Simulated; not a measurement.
Stackings of ZrSe2 on ZrSe2

Shifts are of the upper layer in fractions of its own cell; each row is held in its registry by symmetry or ends near it. The vacuum step is the top level less the bottom one. Sheets (ZrSe2 octahedral (1T)).

Methods: PBE+D3(BJ) (plane waves to 420 eV, PAW); PBE (plane waves to 420 eV, PAW); r2SCAN (plane waves to 500 eV, PAW). Geometries and values that name no level are of the first. No spin–orbit coupling; PBE gaps are too small against experiment. A dipole correction is on.

```tsv
registry and contact	space group	spacing (Å)	energy over the lowest (meV/Å²)	vacuum step (eV)	PBE gap (eV)
antiparallel, no shift; facing Se atop Se	P-6m2	3.46	8.8	0.00	0.25
antiparallel, shifted by (1/3,2/3); facing atoms over hollows or bridges	P3m1	2.98	2.2	-0.09	0.29
parallel, no shift; facing atoms over hollows or bridges	P-3m1	2.87	0.0	0.00	0.30
parallel, shifted by (1/3,2/3); facing atoms over hollows or bridges	P-3m1	3.05	(withheld)	0.00	0.23
parallel, shifted by (2/3,1/3); facing Se atop Se	P-3m1	3.46	8.8	0.00	0.29
```

**Question.** Some entries are withheld; supply them.

**Answer.** 
- parallel, shifted by (1/3,2/3); facing atoms over hollows or bridges, energy over the lowest (meV/Å²): 3.8
